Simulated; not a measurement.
## (AlAs)10/(InAs)8 zinc blende (111) superlattice on AlAs

A (111) superlattice of 10 double layers of AlAs and 8 of InAs (both in the zinc blende type), in-plane lattice that of AlAs; the cell holds Al10As18In8.

Level of theory: PBE (plane waves to 420 eV, PAW). Spin–orbit coupling is left out; PBE gaps are too small against experiment. Its k-point mesh 9×9×1, Fermi–Dirac width 0.01 eV.

- period = 62.96 Å
- in-plane lattice vector = 4.051 Å
- strain of bulk InAs held on this lattice, in plane and along the normal = -7.40 %, then +4.67 %
- PBE gap of the superlattice over the mesh and listed points off it = under 0.05 eV, a closing that PBE's small gaps can cause

```yaml
crystal:
  lattice:
    - [4.05084, 0.00000, 0.00000]
    - [-2.02542, 3.50813, 0.00000]
    - [0.00000, 0.00000, 62.95962]
  atoms:
    - { symbol: Al, position: [0.00000, 0.00000, 0.99881] }
    - { symbol: As, position: [0.00000, 0.00000, 0.03824] }
    - { symbol: Al, position: [0.33333, 0.66667, 0.05140] }
    - { symbol: As, position: [0.33333, 0.66667, 0.09079] }
    - { symbol: Al, position: [0.66667, 0.33333, 0.10393] }
    - { symbol: As, position: [0.66667, 0.33333, 0.14333] }
    - { symbol: Al, position: [0.00000, 0.00000, 0.15647] }
    - { symbol: As, position: [0.00000, 0.00000, 0.19586] }
    - { symbol: Al, position: [0.33333, 0.66667, 0.20901] }
    - { symbol: As, position: [0.33333, 0.66667, 0.24840] }
    - { symbol: Al, position: [0.66667, 0.33333, 0.26154] }
    - { symbol: As, position: [0.66667, 0.33333, 0.30092] }
    - { symbol: Al, position: [0.00000, 0.00000, 0.31407] }
    - { symbol: As, position: [0.00000, 0.00000, 0.35345] }
    - { symbol: Al, position: [0.33333, 0.66667, 0.36659] }
    - { symbol: As, position: [0.33333, 0.66667, 0.40597] }
    - { symbol: Al, position: [0.66667, 0.33333, 0.41912] }
    - { symbol: As, position: [0.66667, 0.33333, 0.45853] }
    - { symbol: Al, position: [0.00000, 0.00000, 0.47161] }
    - { symbol: As, position: [0.00000, 0.00000, 0.51072] }
    - { symbol: In, position: [0.33333, 0.66667, 0.52797] }
    - { symbol: As, position: [0.33333, 0.66667, 0.56997] }
    - { symbol: In, position: [0.66667, 0.33333, 0.58725] }
    - { symbol: As, position: [0.66667, 0.33333, 0.62930] }
    - { symbol: In, position: [0.00000, 0.00000, 0.64663] }
    - { symbol: As, position: [0.00000, 0.00000, 0.68868] }
    - { symbol: In, position: [0.33333, 0.66667, 0.70602] }
    - { symbol: As, position: [0.33333, 0.66667, 0.74806] }
    - { symbol: In, position: [0.66667, 0.33333, 0.76541] }
    - { symbol: As, position: [0.66667, 0.33333, 0.80746] }
    - { symbol: In, position: [0.00000, 0.00000, 0.82479] }
    - { symbol: As, position: [0.00000, 0.00000, 0.86684] }
    - { symbol: In, position: [0.33333, 0.66667, 0.88415] }
    - { symbol: As, position: [0.33333, 0.66667, 0.92617] }
    - { symbol: In, position: [0.66667, 0.33333, 0.94347] }
    - { symbol: As, position: [0.66667, 0.33333, 0.98580] }
```
